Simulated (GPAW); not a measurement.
Input and output of a self-consistent single point for YPt2 (Fd-3m, 6 atoms in the cell) (GPAW).

Level of theory: LDA (Perdew-Wang 92), GPAW PAW datasets LDA (gpaw-data 1.0.1) (plane waves; GPAW).

```
CELL_PARAMETERS angstrom
      0.00000     3.82539     3.82539
      3.82539     0.00000     3.82539
      3.82539     3.82539     0.00000
ATOMIC_POSITIONS crystal
  Y  0.50000 0.50000 0.50000
  Y  0.75000 0.75000 0.75000
  Pt 0.62500 0.12500 0.12500
  Pt 0.12500 0.12500 0.62500
  Pt 0.12500 0.62500 0.12500
  Pt 0.12500 0.12500 0.12500
```

Reference input (self-consistent single point, DFT PBEsol, plane waves, GPAW PAW datasets PBEsol (made by gpaw-setup)): mode = pw; ecut = 550 eV; xc = PBEsol; kpts = 6 6 6; mesh shift (steps) = 0 0 0; occupations.name = methfessel-paxton; occupations.width = 0.1 eV; occupations.order = 0; nbands = -14; convergence.density = 1e-05 e/electron; convergence.energy = 1e-05 eV/electron; symmetry.symmorphic = false. This run's input differs from it in these lines:

```diff
@@ -17,3 +17,3 @@
 calc = GPAW(mode={'name': 'pw', 'ecut': 550},
-            xc='PBEsol',
+            xc='LDA',
             kpts={'size': (6, 6, 6), 'gamma': True},
```

Its files differ too (potentials: GPAW PAW datasets LDA (gpaw-data 1.0.1)).

The program printed (abridged):

```
     iter     time        total  log10-change:
                         energy   eigst   dens
iter:   1 --:--:--   -52.620130
iter:   2 --:--:--   -51.405371   -1.39  -1.31
iter:   3 --:--:--   -49.797225   -1.64  -1.38
iter:   4 --:--:--   -49.098938   -1.94  -1.51
iter:   5 --:--:--   -48.737674   -1.75  -1.69
   [... 2 lines left out ...]
iter:   8 --:--:--   -48.702953   -3.83  -2.93
iter:   9 --:--:--   -48.704003   -4.22  -2.88
iter:  10 --:--:--   -48.702855   -4.76  -2.82
iter:  11 --:--:--   -48.702174   -4.35  -3.08
iter:  12 --:--:--   -48.702199c  -5.77  -3.87
iter:  13 --:--:--   -48.702147c  -6.48  -3.86
iter:  14 --:--:--   -48.702101c  -5.82  -3.88
iter:  15 --:--:--   -48.702087c  -6.10  -3.80
iter:  16 --:--:--   -48.702083c  -7.44c -4.28
iter:  17 --:--:--   -48.702085c  -6.90  -4.46
iter:  18 --:--:--   -48.702086c  -8.32c -4.79
iter:  19 --:--:--   -48.702088c  -8.53c -5.07c
Converged after 19 iterations.

Dipole moment: (-27.561689, -27.561689, -27.561689) |e|*Ang

Energy contributions relative to reference atoms: (reference = -2184362.768321)

Kinetic:        -43.644205
Potential:      +32.923404
External:        +0.000000
XC:             -35.488259
Entropy (-ST):   -0.008407
Local:           -2.488825
SIC:             +0.000000
--------------------------
Free energy:    -48.706291
Extrapolated:   -48.702088

Showing only first 2 kpts
 Kpt  Band  Eigenvalues  Occupancy
  0    41     10.01937    2.00000
  0    42     10.01937    2.00000
  0    43     10.91906    0.00000
  0    44     10.91906    0.00000

  1    41      9.57251    2.00000
  1    42      9.76457    2.00000
  1    43     10.18965    1.97653
  1    44     11.10579    0.00000

Fermi level: 10.34986

No gap
   [... lines left out ...]
  0 Y     0.00000    0.00000   -0.00000
  1 Y    -0.00000   -0.00000    0.00000
  2 Pt    0.00000    0.00000    0.00000
  3 Pt    0.00000    0.00000   -0.00000
  4 Pt    0.00000   -0.00000    0.00000
  5 Pt   -0.00000   -0.00000   -0.00000

Stress tensor:
     0.051564     0.000000    -0.000000
     0.000000     0.051564     0.000000
    -0.000000     0.000000     0.051564
Stress (GPa, Voigt): [ 8.2615  8.2615  8.2615  0.     -0.      0.    ]
```

The run converged in 19 iterations. GPAW prints stress with tension positive. Against the reference run the pressure goes from -4.00 to -8.26 GPa.

The starting cell comes from a database of computed structures (which also holds hypothetical and non-ambient phases and stackings), without a prior relaxation at this level. Spin polarisation is off. With a pressure of about -8 GPa the cell is away from its equilibrium volume at this level.

Cost on one core of a shared machine: roughly 90 s.
